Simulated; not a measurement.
Base system: GaAs in the wurtzite structure (space group P6_3mc, No. 186; a = 3.9877 Å, c = 6.5760 Å; a cell from a computed database, its experimental status unchecked).

The values are results of PBEsol/PAW, no spin-orbit coupling, not measurements.

Before the change:

| Quantity | Value |
|---|---|
| Valence-band top at Γ | 0.00, 0.00, -0.19 eV |
| Band gap | 0.43 eV |

Perturbation: full substitution As → N, then cell and atoms are relaxed.

Task: What happens to the valence-band top at Γ, electron mass and band gap?

Result: The valence-band top at Γ (three highest levels, from the VBM) becomes 0.00, 0.00, -0.04 eV (base: 0.00, 0.00, -0.19 eV); the electron mass is 0.16 mₑ along c, 0.17 mₑ across (at Γ); the band gap goes up by 1.45 eV to 1.88 eV.

Masses are band curvatures over ±0.01 Å⁻¹ around the edge. No phonon test of stability was made. This is not the structure that GaAs has at room temperature and ambient pressure.
